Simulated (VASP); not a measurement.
SiC: stress against strain

SiC (zinc blende, F-43m, 10.326 Å³/atom and stress up to 0.17 GPa in the relaxed cell, cube axes along x, y and z) under a strain ε along a cube axis (axis z), the other axes held. r2SCAN in VASP (plane waves, PAW), 600 eV, 12×12×12 Γ-centred mesh, Gaussian smearing 0.05 eV; ions are relaxed, or left where forces stay under 0.02 eV/Å, within the symmetry of each cell. Stress is positive for a compressed cell.

Here s stands for strain and y for stress zz.

| strain (%) | stress zz (GPa) |
|---|---|
| -1.50 | 6.09 |
| -1.00 | 3.99 |
| -0.50 | 1.90 |
| 0.00 | -0.17 |
| 0.50 | -2.24 |
| 1.00 | -4.29 |
| 1.50 | -6.33 |
| 3.00 | ? |

Fit y of the 7 rows that show it with a straight line. Means: s 0, y -0.150. About the means, the sum of products is -28.980 and the sum of squares of s is 7.0000; the slope is their ratio. Least squares gives y = -0.150 - 4.1400·s. Residuals (row less fit): 0.030, 0.000, -0.020, -0.020, -0.020, 0.000, 0.030; standard error 0.024 (degrees of freedom: 5). The slope gives the elastic constant C11 = 414.0 ± 0.9 GPa (± standard error of the fit, which holds the terms cut off).

**Question.** Estimate the missing y (s = 3.00); what did the run itself give?

**Answer.** y = -0.150 - 4.1400 × 3.0 = -12.570 GPa. The calculation gives -12.37 GPa, 0.200 GPa above the prediction (1.1 % of the range of y in the table). The row lies outside the fitted rows, so this is an extrapolation. From the scatter of the fitted rows alone, a prediction at this place has a standard error of 0.038 GPa, so the miss is 5.3 times that.

A polynomial of degree 2 through the 12 other runs of the series gives -12.38 there, so most of the miss is curvature that the fit leaves out. Rows are the converged runs of the series near zero and its far end, less any whose ions stayed unrelaxed beside relaxed ones; series whose fitted rows scatter by over a few per cent of the range, as at a crossing or softening among them, aren't shown in this form. Most that stay on the fit to the last digits aren't either.
